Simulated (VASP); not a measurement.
SnO: band gap against strain

SnO (litharge, P4/nmm, 18.897 Å³/atom and stress up to 0.08 GPa in the relaxed cell, c along z) under a strain ε along c (axis z), the other axes held. PBE in VASP (plane waves, PAW), 600 eV, 8×8×6 Γ-centred mesh, Gaussian smearing 0.05 eV; ions are relaxed, or left where forces stay under 0.02 eV/Å, within the symmetry of each cell. Against the start cell, which lies near the measured one, the relaxed cell differs by 8.2 % in volume and 4.4 % in c; the values below rest on it. Gaps are the smallest on the run's k-mesh, which can miss an edge that lies off it, without spin-orbit coupling; in all rows the valence edge lies at Γ and the conduction edge at about 1.1 Å⁻¹ from Γ.

Here s stands for strain and Eg for gap.

```csv
strain (%),gap (eV)
-3.00,?
-1.50,0.37
-1.00,0.40
-0.50,0.43
0.00,0.46
```

Question: Using a straight line, estimate the missing Eg at s = -3.00 from the other rows, showing the fit.

Answer: Means: s -0.75000, Eg 0.415. About the means, the sum of products is 0.075000 and the sum of squares of s is 1.2500; the slope is their ratio. Least squares gives Eg = 0.460 + 0.0600·s. Residuals (row less fit): 0.000, 0.000, 0.000, 0.000; standard error 0.000 (degrees of freedom: 2). Over these rows the gap moves by about 6 eV per unit strain. At the withheld row, Eg = 0.460 + 0.0600 × (-3.0) = 0.280 eV. The calculation gives 0.29 eV, 0.010 eV above the prediction (5.9 % of the range of Eg in the table). The row lies outside the fitted rows, so this is an extrapolation. The residuals vanish only because the gaps are rounded to 0.01 eV.

For SnO: without a dispersion term in the relaxation, distances and binding between the weakly bound layers, chains or molecules are unreliable, and so is what depends on them. Spin-orbit coupling is left out, which can shift this property for SnO. Rows are the converged runs of the series near zero and its far end, less any whose ions stayed unrelaxed beside relaxed ones; series whose fitted rows scatter by over a few per cent of the range, as at a crossing or softening among them, aren't shown in this form. Most that stay on the fit to the last digits aren't either.
